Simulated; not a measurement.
Take HgS in the zinc blende structure (space group F-43m, No. 216; a = 5.9916 Å) as the base. Axes: x, y, z lie along the cube axes.

The values are results of an electronic-structure code, PBE, PAW, cutoff 420 eV, spin-orbit coupling left out, not measurements.

Strains are applied to the cell and any free atomic positions relax.

One change was made to it. Results:

The pressure (mean of the normal stresses, compression positive) goes from zero to -0.2 GPa; the energy hardly moves.

Q: What was done to the base?
A) uniaxial strain ε_zz = −1.50 %
B) uniaxial strain ε_zz = +2.50 %
C) uniaxial strain ε_zz = +0.50 %
D) uniaxial strain ε_zz = +2.00 %
E) uniaxial strain ε_zz = −2.00 %

A: C, uniaxial strain ε_zz = +0.50 %. For comparison, the pressure in the other runs: uniaxial strain ε_zz = +2.00 % gives -1.0 GPa; uniaxial strain ε_zz = −2.00 % gives 1.1 GPa; uniaxial strain ε_zz = +2.50 % gives -1.2 GPa; uniaxial strain ε_zz = −1.50 % gives 0.8 GPa.

A case with no gap was solved on a k-mesh chosen for an insulator, which is coarse for it. No phonon test of stability was made. All final runs are without spin polarisation. Gaps under 0.05 eV, about the width of the smearing, are given as zero.
